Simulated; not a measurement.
**Cu3N: alloy series**

Base system: Cu3N (space group Pm-3m, No. 221; a = 3.765 Å).

The other end (x = 1) is Zn3N (space group Pm-3m, No. 221; a hypothetical phase, not in the database extracts checked): 16.82 Å³/atom, gap zero; this end may not be an ambient phase.

Zn replaces a fraction x of Cu; each row is one arrangement (x, atoms in the cell, starting space group or random), fully relaxed.

Method: DFT with PBEsol, PAW potentials and a 420 eV plane-wave cutoff, without spin-orbit coupling.

Notes on the quantities. mixing energy: to 0.01 eV only: unlike meshes or grids; against an end that may be hypothetical; deviation of the volume from the linear: Vegard-type) interpolation.

```csv
case,mixing energy,shortest interatomic distance,density,deviation of the volume from the linear
base,–,1.882 Å,6.37 g/cm³,–
"x(Zn) = 0.333, 4 atoms, P4/mmm",+0.05 eV/atom,1.890 Å,5.96 g/cm³,-0.9 %
"x(Zn) = 0.667, 8 atoms, P4_2/mmc",+0.04 eV/atom,1.920 Å,5.48 g/cm³,+0.8 %
"x(Zn) = 0.667, 8 atoms, P4/mmm",+0.05 eV/atom,1.941 Å,5.54 g/cm³,-0.4 %
"x(Zn) = 0.833, 8 atoms, I4/mmm",+0.02 eV/atom,1.908 Å,5.35 g/cm³,0.0 %
```

Each cell is one ordered arrangement of few atoms, which overstates ordering effects compared with a random alloy. Whether these cells are dynamically stable was not tested. All final runs are without spin polarisation. An odd electron count without spin: ZnCu2N, Zn3N and Zn5CuN2. ZnCu2N, Zn3N and Zn2CuN have a high density of states at the Fermi level and may be magnetic at this level. Gaps under 0.05 eV, about the width of the smearing, are given as zero. A zero or small gap of Cu3N can be the functional's error rather than a property of the material.
